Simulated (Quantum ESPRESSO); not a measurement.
## Quick settings and what they miss: CaAs2Ru2 (I4/mmm, 5 atoms in the cell)

Self-consistent single point.

```xyz
5
Lattice="-2.1353 2.1353 5.3153 2.1353 -2.1353 5.3153 2.1353 2.1353 -5.3153" Properties=species:S:1:pos:R:3 pbc="T T T"
Ca     0.0000     0.0000     0.0000
As     0.0000     0.0000     3.8902
As     0.0000     0.0000     6.7405
Ru     2.1353     0.0000     2.6577
Ru     0.0000     2.1353     2.6577
```

Method of the run: PBEsol, GBRV 1.5 ultrasoft (PBESOL) pseudopotentials (plane waves; Quantum ESPRESSO 7.5).

Base settings: ecutwfc = 40 Ry; ecutrho = 320 Ry; occupations = smearing; smearing = cold; degauss = 0.0073499 Ry; potentials = {Ca: ca_pbesol_v1.uspp.F.UPF, As: as_pbesol_v1.uspp.F.UPF, Ru: ru_pbesol_v1.2.uspp.F.UPF}; K_POINTS = automatic 7 7 7 0 0 0; conv_thr = 1e-09 Ry.

Tight run (finer mesh or higher cutoff; not a proven limit): ecutwfc: 40 Ry → 56 Ry; ecutrho: 320 Ry → 448 Ry; conv_thr: 1e-09 Ry → 7.3e-11 Ry; K_POINTS: automatic 7 7 7 0 0 0 → automatic 10 10 10 0 0 0. It gave Fermi level (on the code's own zero) 12.24 eV; pressure -9.37 GPa; largest force (vector length) 0.593 eV/Å.

Quick runs, as changes from the base:
- A: the base itself
- B: pseudopotentials: {Ca: ca_pbesol_v1.uspp.F.UPF, As: as_pbesol_v1.uspp.F.UPF, Ru: ru_pbesol_v1.2.uspp.F.UPF} → {Ca: ca_lda_v1.uspp.F.UPF, As: as_lda_v1.uspp.F.UPF, Ru: ru_lda_v1.2.uspp.F.UPF}; K_POINTS: automatic 7 7 7 0 0 0 → automatic 4 4 4 1 1 1 [LDA (PZ)]
- C: ecutwfc: 40 Ry → 28 Ry; ecutrho: 320 Ry → 224 Ry; K_POINTS: automatic 7 7 7 0 0 0 → automatic 8 8 8 1 1 1
- D: ecutwfc: 40 Ry → 20 Ry; ecutrho: 320 Ry → 160 Ry; conv_thr: 1e-09 Ry → 7.3e-05 Ry; pseudopotentials: {Ca: ca_pbesol_v1.uspp.F.UPF, As: as_pbesol_v1.uspp.F.UPF, Ru: ru_pbesol_v1.2.uspp.F.UPF} → {Ca: ca_lda_v1.uspp.F.UPF, As: as_lda_v1.uspp.F.UPF, Ru: ru_lda_v1.2.uspp.F.UPF}; K_POINTS: automatic 7 7 7 0 0 0 → automatic 2 2 2 0 0 0 [LDA (PZ)]
- E: ecutwfc: 40 Ry → 32 Ry; ecutrho: 320 Ry → 256 Ry; conv_thr: 1e-09 Ry → 7.3e-06 Ry; K_POINTS: automatic 7 7 7 0 0 0 → automatic 2 2 2 0 0 0
- F: ecutwfc: 40 Ry → 20 Ry; ecutrho: 320 Ry → 160 Ry; conv_thr: 1e-09 Ry → 7.3e-05 Ry; K_POINTS: automatic 7 7 7 0 0 0 → automatic 4 4 4 0 0 0

Energies are extrapolated to zero smearing width, which holds to low order in the width alone (under cold and Methfessel-Paxton smearing the free energy itself is taken).

Dashes: energy of B, D, another energy zero; pressure of D, E, F, not trusted under this conv_thr with d or f elements; time of D, F, under 30 s.

† marks runs with another functional, U, potentials or spin treatment: their distance from the tight run is not a convergence error alone.

The count of work is k-points × plane waves × bands × iterations; it is no time. Core times come from one kind of shared machine and are given to one figure; runs under 30 s give none.

The starting cell comes from a database of computed structures (which also holds hypothetical and non-ambient phases and stackings), without a prior relaxation at this level. Its lattice was rescaled by a random factor within 2.5 % of one. Spin polarisation is off. In the base run, with a pressure of about -9 GPa the cell is away from its equilibrium volume at this level.

```
run  energy less tight (meV/atom)  pressure less tight (GPa)  largest miss in a force vector (eV/Å)  count of work / tight  core time / tight (rough)
---  ----------------------------  -------------------------  -------------------------------------  ---------------------  -------------------------
A                             4.3                       0.05                                  0.011                   0.22                        0.2
B†                              –                      -2.70                                  0.174                  0.060                        0.1
C                           126.9                      -8.70                                  0.016                   0.18                        0.1
D†                              –                          –                                  0.645                 0.0049                          –
E                             6.9                          –                                  0.290                 0.0099                       0.04
F                          3074.1                          –                                  0.168                  0.014                          –
```

Among the runs at the tight run's level, the energy misses run from 4.3 to 3074.1 meV/atom.
